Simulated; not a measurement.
Model: beta-cristobalite SiO2(100) with geminal silanols, 2x2 cell, lowest Si atoms H-capped and held; cell 10.3 x 10.3 Å; in-plane lattice constant set by hand; about 5 Å thick over the host's atoms, 20 atoms held. Method: PBE-D3(BJ) (plane waves to 420 eV, PAW). k mesh 1 x 1 x 1. The slab states were run without spin polarisation. A thicker slab, a larger cell or a denser mesh can move such energies by a tenth of an eV or more. All energies are electronic energies at 0 K, without vibrations. Each state was relaxed from one prepared geometry.

One H2O a cell is brought to the surface left by an earlier step (the surface fragment of GeCl4 exchanges a second ligand with a neighbouring O-H group), after HCl has left. Relaxed result near the molecule:

| atom | x (Å) | y (Å) | z (Å) |
|---|---|---|---|
| Si(1) | 0.129 | 5.518 | 5.724 |
| H(37) | 1.532 | 9.458 | 7.016 |
| O(40) | 1.485 | 4.986 | 6.472 |
| O(42) | -1.017 | 5.784 | 6.864 |
| H(43) | -1.971 | 5.615 | 6.677 |
| O(50) | 4.035 | 6.081 | 6.556 |
| Ge(a0) | 2.671 | 5.622 | 7.586 |
| Cl(a2) | 2.232 | 7.548 | 8.481 |
| Cl(a3) | 3.462 | 4.158 | 8.921 |
| O(c0) | 0.444 | 5.056 | 9.150 |
| H(c1) | 0.362 | 5.714 | 9.857 |
| H(c2) | -0.246 | 5.306 | 8.494 |

**Question.** What is the adsorption energy against the free H2O and the slab before, and how much of it is dispersion?

**Answer.** -0.32 eV (negative: bound); the D3 term gives -0.12 eV of it. Its closest contacts to the rest of the cell: H(c2)...O(42) 1.87 Å, H(c2)...H(43) 2.52 Å, H(c2)...O(40) 2.68 Å.

The cristobalite slab is an idealised model of a hydroxylated silica surface, not a relaxed bulk phase.
